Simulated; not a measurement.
Band offset of SrTiO3/SrHfO3 (001) on SrHfO3 by the potential line-up, from a (001) superlattice of 4 unit cells of SrTiO3 and 4 of SrHfO3 (both in the cubic perovskite type), in-plane lattice that of SrHfO3 strained by -1 %; the cell holds Sr8O24Ti4Hf4 (SrHfO3 held in this type, which need not be the stable form; untilted and non-polar, as the cell's symmetry holds it, where a distortion can lie lower). Offsets are the edge of SrHfO3 less that of SrTiO3.

Methods: PBE (plane waves to 420 eV, PAW); HSE06 (plane waves to 420 eV, PAW). Geometries and values that name no level are of the first. Scalar-relativistic, without spin–orbit coupling; the runs are not spin-polarised; PBE gaps are too small against experiment. Its k-point mesh 6×6×1, Fermi–Dirac width 0.01 eV. HSE06 ran on meshes of its own (5×5×5); its edges and gaps are taken over the mesh and over extra points off it, mostly where PBE has its edges.

```csv
quantity (eV),SrTiO3,SrHfO3
valence edge over the bulk's mean potential (HSE06),4.243,4.153
conduction edge over the same (HSE06),7.319,9.456
```

In the superlattice the mean electrostatic potential energy in SrHfO3 lies -0.159 eV against that in SrTiO3 (PBE).

Work out the offsets and the type of alignment.

Valence: 4.153 − (4.243) + (-0.159) = -0.25 eV. Conduction: 9.456 − (7.319) + (-0.159) = +1.98 eV. The junction is type I (straddling).
